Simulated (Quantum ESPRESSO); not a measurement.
Worked example: self-consistent single point of Sn₂S₃ (Pnma, 20 atoms in the cell) in Quantum ESPRESSO.

Method of the run: LDA (PZ), GBRV 1.5 ultrasoft (LDA) pseudopotentials (plane waves; Quantum ESPRESSO 7.5).

This input was run:

```fortran
&CONTROL
   calculation = 'scf',
   prefix = 'sn2s3',
   outdir = './work',
   pseudo_dir = './',
   tprnfor = .true.,
   tstress = .true.,
/
&SYSTEM
   ibrav = 0,
   celldm(1) = 16.9716737890,
   nat = 20,
   ntyp = 2,
   ecutwfc = 24,
   ecutrho = 120,
   occupations = 'fixed',
   nbnd = 96,
/
&ELECTRONS
   conv_thr = 1.0d-10,
   mixing_beta = 0.3,
/
ATOMIC_SPECIES
Sn   118.7100  sn_lda_v1.4.uspp.F.UPF
S     32.0600  s_lda_v1.4.uspp.F.UPF
CELL_PARAMETERS {alat}
   1.0000000000     0.0000000000     0.0000000000
   0.0000000000     0.4127612189     0.0000000000
   0.0000000000     0.0000000000     1.5874076929
ATOMIC_POSITIONS {angstrom}
Sn    3.0610020691    2.7802635000    7.8550711641
Sn    5.9200209309    0.9267545000    6.4014738359
Sn    1.4295094309    0.9267545000    0.7267986641
Sn    7.5515135691    2.7802635000   13.5297463359
Sn    8.7112330691    2.7802635000    4.7836411093
Sn    0.2697899309    0.9267545000    9.4729038907
Sn    4.7603014309    0.9267545000   11.9119136093
Sn    4.2207215691    2.7802635000    2.3446313907
S     4.3036164114    2.7802635000    5.6458769509
S     4.6774065886    0.9267545000    8.6106680491
S     0.1868950886    0.9267545000   12.7741494509
S     8.7941279114    2.7802635000    1.4823955491
S     7.4793959544    2.7802635000    7.1532214537
S     1.5016270456    0.9267545000    7.1033235463
S     5.9921385456    0.9267545000    0.0249489537
S     2.9888844544    2.7802635000   14.2315960463
S     1.9731307531    2.7802635000   10.0867907184
S     7.0078922469    0.9267545000    4.1697542816
S     2.5173807469    0.9267545000    2.9585182184
S     6.4636422531    2.7802635000   11.2980267816
K_POINTS {automatic}
3 6 2  1 1 1
```

Output (repeated stretches shortened):

```
     Self-consistent Calculation

     iteration #  1     ecut=    24.00 Ry     beta= 0.30

     total energy              =   -1559.59974477 Ry
     estimated scf accuracy    <       4.78634429 Ry

     iteration #  2     ecut=    24.00 Ry     beta= 0.30

     total energy              =   -1559.67013799 Ry
     estimated scf accuracy    <       0.89943749 Ry

     iteration #  3     ecut=    24.00 Ry     beta= 0.30

     total energy              =   -1559.84383394 Ry
     estimated scf accuracy    <       0.10777146 Ry

   [... 12 blocks of this kind left out ...]

     iteration # 16     ecut=    24.00 Ry     beta= 0.30

     total energy              =   -1559.86543284 Ry
     estimated scf accuracy    <          7.9E-10 Ry

     iteration # 17     ecut=    24.00 Ry     beta= 0.30
     End of self-consistent calculation

     highest occupied, lowest unoccupied level (ev):     7.0845    8.0299

!    total energy              =   -1559.86543284 Ry
     estimated scf accuracy    <          8.4E-11 Ry

     convergence has been achieved in  17 iterations

     Forces acting on atoms (cartesian axes, Ry/au):

     atom    1 type  1   force =     0.00202853    0.00000000   -0.00126061
     atom    2 type  1   force =    -0.00202853   -0.00000000    0.00126061
     atom    3 type  1   force =    -0.00202853   -0.00000000   -0.00126061
     atom    4 type  1   force =     0.00202853    0.00000000    0.00126061
     atom    5 type  1   force =     0.01144854    0.00000000   -0.00135733
     atom    6 type  1   force =    -0.01144854    0.00000000    0.00135733
   [... lines left out ...]

     Total force =     0.061352     Total SCF correction =     0.000031

          total   stress  (Ry/bohr**3)                   (kbar)     P=     -122.88
  -0.00082976   0.00000000   0.00000000         -122.06        0.00        0.00
   0.00000000  -0.00083080   0.00000000            0.00     -122.22        0.00
   0.00000000   0.00000000  -0.00084550            0.00        0.00     -124.38

   JOB DONE.
```

The run converged in 17 iterations. For comparison: a first run was changed to give this one (lattice scaled by 0.985; ecutwfc: 40 Ry → 24 Ry; ecutrho: 200 Ry → 120 Ry), and from it to this one the free energy rises by 651 meV/atom, the pressure goes from -2.62 to -12.29 GPa, the largest force goes from 0.088 to 0.437 eV/Å and the gap on the mesh goes from 0.934 to 0.945 eV. A cutoff of 24 Ry is too low for these potentials: the rise in energy and the more negative pressure come mainly from the incomplete basis (Pulay stress), not from the smaller cell. Compression alone would raise the pressure. The energy, forces and pressure of this run are therefore not converged values for Sn₂S₃.

The starting cell comes from a database of computed structures (which also holds hypothetical and non-ambient phases and stackings), without a prior relaxation at this level. For this run, on top of that: lattice scaled by 0.985. The shifted mesh does not hold Γ, so a gap read on it misses any band edge there.

Cost on one core of a shared machine: roughly 4 min.
